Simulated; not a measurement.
Starting structure for a constructed model of the (111)B surface of zinc-blende GaAs, As-terminated, 2x2 As adatom at T4 (bottom of the slab: 3 H on 4 bottom sites).

```
CELL_PARAMETERS angstrom
      8.12558     0.00000     0.00000
     -4.06279     7.03696     0.00000
      0.00000     0.00000    30.50000
ATOMIC_POSITIONS crystal
  Ga 0.33333 0.16667 0.32177
  Ga 0.83333 0.16667 0.32177
  Ga 0.33333 0.66667 0.32177
  Ga 0.83333 0.66667 0.32177
  As 0.16667 0.33333 0.34896
  As 0.66667 0.33333 0.34896
  As 0.16667 0.83333 0.34896
  As 0.66667 0.83333 0.34896
  Ga 0.16667 0.33333 0.43054
  Ga 0.66667 0.33333 0.43054
  Ga 0.16667 0.83333 0.43054
  Ga 0.66667 0.83333 0.43054
  As 0.00000 0.00000 0.45773
  As 0.50000 0.00000 0.45773
  As 0.00000 0.50000 0.45773
  As 0.50000 0.50000 0.45773
  Ga 0.00000 0.00000 0.53930
  Ga 0.50000 0.00000 0.53930
  Ga 0.00000 0.50000 0.53930
  Ga 0.50000 0.50000 0.53930
  As 0.33333 0.16667 0.56649
  As 0.83333 0.16667 0.56649
  As 0.33333 0.66667 0.56649
  As 0.83333 0.66667 0.56649
  Ga 0.33333 0.16667 0.64806
  Ga 0.83333 0.16667 0.64806
  Ga 0.33333 0.66667 0.64806
  Ga 0.83333 0.66667 0.64806
  As 0.16667 0.33333 0.67525
  As 0.66667 0.33333 0.67525
  As 0.16667 0.83333 0.67525
  As 0.66667 0.83333 0.67525
  H  0.33333 0.16667 0.26964
  H  0.83333 0.16667 0.26964
  H  0.33333 0.66667 0.26964
  As 0.33333 0.16667 0.73036
```

All values below come from PBE (plane waves to 420 eV, PAW).

Set-up: 36 atoms, 14.1 Å thick at the start with caps and adatoms; mesh 3x3x1; 0.025 eV smearing; dipole correction on; 8 atoms held, the rest relaxed; symmetry of the start imposed; no spin, no spin-orbit, no U. Held atoms (counted from 1): 9, 10, 11, 12, 13, 14, 15, 16.

Which atoms move most when this structure relaxes, how far, and what energy is gained?

the energy falls by 1.88 eV. In PBE it is, or lies within 0.01 eV a 1x1 cell of, the lowest of the 3 structures of its composition computed so far; subsurface sites and larger cells were not tried. Moves over a fifth of the largest (Å, atoms counted from 1):

| atom | Δx | Δy | Δz |
|---|---|---|---|
| Ga25 | 0.00 | 0.00 | -0.62 |
| As32 | 0.00 | 0.00 | 0.58 |
| Ga4 | -0.02 | 0.01 | 0.52 |
| As21 | 0.00 | 0.00 | -0.49 |
| Ga26 | 0.00 | -0.20 | 0.22 |
| Ga27 | 0.18 | 0.10 | 0.22 |
| Ga28 | -0.17 | 0.10 | 0.23 |
| As29 | 0.21 | -0.12 | -0.11 |
| As30 | -0.20 | -0.12 | -0.11 |
| As31 | 0.00 | 0.24 | -0.11 |
| As36 | 0.00 | 0.00 | -0.24 |
| As22 | 0.00 | 0.01 | 0.14 |
| As23 | -0.01 | 0.00 | 0.14 |
| As24 | 0.01 | 0.00 | 0.14 |

Path of the relaxation:

| step | E − E_final (eV) |
|---|---|
| 1 | 1.878 |
| 2 | 0.827 |
| 3 | 0.311 |
| 4 | 0.044 |
| 5 | 0.006 |
| 6 | 0.001 |
| 7 | 0.000 |
| 8 | 0.000 |
